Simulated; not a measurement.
A geometry from early in the relaxation of the (000-1) surface of wurtzite ZnO, O-terminated, 2x2 cell from a buckled start (bottom of the slab: 2 H on 4 bottom sites).

```
CELL_PARAMETERS angstrom
      6.55898     0.00000     0.00000
     -3.27949     5.68024     0.00000
      0.00000     0.00000    29.50000
ATOMIC_POSITIONS crystal
  Zn 0.33470 0.16529 0.32830
  Zn 0.83208 0.16792 0.33666
  Zn 0.33208 0.66792 0.33666
  Zn 0.83470 0.66530 0.32830
  O  0.16858 0.33142 0.35380
  O  0.66482 0.33518 0.35417
  O  0.16482 0.83517 0.35417
  O  0.66858 0.83141 0.35380
  Zn 0.16667 0.33333 0.42214
  Zn 0.66667 0.33333 0.42214
  Zn 0.16667 0.83333 0.42214
  Zn 0.66667 0.83333 0.42214
  O  0.33333 0.16667 0.44384
  O  0.83333 0.16667 0.44384
  O  0.33333 0.66667 0.44384
  O  0.83333 0.66667 0.44384
  Zn 0.33330 0.16669 0.51210
  Zn 0.83357 0.16687 0.51206
  Zn 0.33328 0.66677 0.51208
  Zn 0.83361 0.66681 0.51207
  O  0.16676 0.33352 0.53368
  O  0.66680 0.33342 0.53361
  O  0.16678 0.83344 0.53379
  O  0.66678 0.83347 0.53350
  Zn 0.16694 0.33380 0.60193
  Zn 0.66688 0.33350 0.60186
  Zn 0.16694 0.83375 0.60211
  Zn 0.66706 0.83368 0.60169
  O  0.33389 0.16762 0.62313
  O  0.83332 0.16648 0.62322
  O  0.33454 0.66727 0.62323
  O  0.83279 0.66677 0.62314
  Zn 0.33313 0.16606 0.69169
  Zn 0.83401 0.16795 0.69153
  Zn 0.33199 0.66562 0.69157
  Zn 0.83422 0.66645 0.69154
  O  0.16734 0.33350 0.71001
  O  0.66635 0.33360 0.70986
  O  0.16655 0.83795 0.70632
  O  0.67129 0.83591 0.71514
  H  0.33330 0.16670 0.27431
  H  0.83330 0.66670 0.27431
```

Set-up: 42 atoms, 13.1 Å thick at the start with caps and adatoms (thin: gaps and levels are the slab's own); mesh 4x4x1; 0.025 eV smearing; dipole correction on; one frame; start symmetry kept, larger cells not searched; no spin (in PBE a spin-polarised start ends no clearly lower), no spin-orbit, no U.

Which of the free atoms feel forces over three tenths of the largest in PBE, and what are they? Held atoms (counted from 1): 9, 10, 11, 12, 13, 14, 15, 16.



```tsv
atom	Fx (eV/Å)	Fy	Fz
O40	-0.18	-0.10	-1.38
Zn34	0.01	-0.23	1.15
Zn35	0.33	0.17	1.10
Zn36	-0.38	0.04	1.05
Zn1	0.15	-0.08	-0.91
Zn4	0.15	-0.08	-0.91
Zn33	-0.01	0.36	0.86
Zn2	-0.14	0.08	0.78
Zn3	-0.14	0.08	0.78
O37	0.00	0.05	-0.78
O38	0.01	0.02	-0.78
O5	-0.52	0.30	-0.38
O8	-0.52	0.30	-0.38
O6	0.52	-0.30	0.19
O7	0.52	-0.30	0.19
O39	0.23	-0.32	-0.41
O29	0.00	0.03	-0.46
```
